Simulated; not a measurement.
Start of a relaxation of (CuBr)7/(CuI)7 zinc blende (110) superlattice on CuI:

```xyz
28
Lattice="4.2992 0.0000 0.0000 0.0000 6.0800 0.0000 0.0000 0.0000 28.6640" Properties=species:S:1:pos:R:3 pbc="T T T"
Cu     0.0000     0.0000     0.0000
Br     2.1496     1.5200     0.0000
Cu     2.1496     3.0400     1.9452
Br     0.0000     4.5600     1.9452
Cu     0.0000     0.0000     3.8905
Br     2.1496     1.5200     3.8905
Cu     2.1496     3.0400     5.8357
Br     0.0000     4.5600     5.8357
Cu     0.0000     0.0000     7.7810
Br     2.1496     1.5200     7.7810
Cu     2.1496     3.0400     9.7263
Br     0.0000     4.5600     9.7263
Cu     0.0000     0.0000    11.6715
Br     2.1496     1.5200    11.6715
Cu     2.1496     3.0400    13.7189
I      0.0000     4.5600    13.7189
Cu     0.0000     0.0000    15.8685
I      2.1496     1.5200    15.8685
Cu     2.1496     3.0400    18.0181
I      0.0000     4.5600    18.0181
Cu     0.0000     0.0000    20.1678
I      2.1496     1.5200    20.1678
Cu     2.1496     3.0400    22.3174
I      0.0000     4.5600    22.3174
Cu     0.0000     0.0000    24.4670
I      2.1496     1.5200    24.4670
Cu     2.1496     3.0400    26.6166
I      0.0000     4.5600    26.6166
```

The numbers are results of PBE (plane waves to 420 eV, PAW), not measurements. No spin–orbit coupling. Its k-point mesh 6×4×1, Fermi–Dirac width 0.01 eV.

Held fixed: cell quantities a, b, angles; free forces relaxed under 0.02 eV/Å.

Problem. What does it relax into, and how much energy is released?

Solution. The energy falls by 0.075 eV, and the end has space group Pmm2, which the start had and the run cannot lower.

```xyz
28
Lattice="4.2992 0.0000 0.0000 0.0000 6.0800 0.0000 0.0000 0.0000 28.4151" Properties=species:S:1:pos:R:3 pbc="T T T"
Cu     0.0000     0.1076     0.0406
Br     2.1496     1.4919     0.0538
Cu     2.1496     3.1627     1.9597
Br     0.0000     4.5318     1.9792
Cu     0.0000     0.1283     3.8786
Br     2.1496     1.4922     3.8745
Cu     2.1496     3.1640     5.7851
Br     0.0000     4.5299     5.7851
Cu     0.0000     0.1283     7.6915
Br     2.1496     1.4922     7.6957
Cu     2.1496     3.1627     9.6105
Br     0.0000     4.5318     9.5910
Cu     0.0000     0.1076    11.5296
Br     2.1496     1.4919    11.5164
Cu     2.1496     3.0081    13.5589
I      0.0000     4.5221    13.5484
Cu     0.0000    -0.0517    15.7068
I      2.1496     1.4708    15.6880
Cu     2.1496     2.9883    17.8398
I      0.0000     4.5085    17.8481
Cu     0.0000    -0.0466    19.9926
I      2.1496     1.4717    19.9926
Cu     2.1496     2.9883    22.1455
I      0.0000     4.5085    22.1371
Cu     0.0000    -0.0517    24.2785
I      2.1496     1.4708    24.2973
Cu     2.1496     3.0081    26.4264
I      0.0000     4.5221    26.4369
```
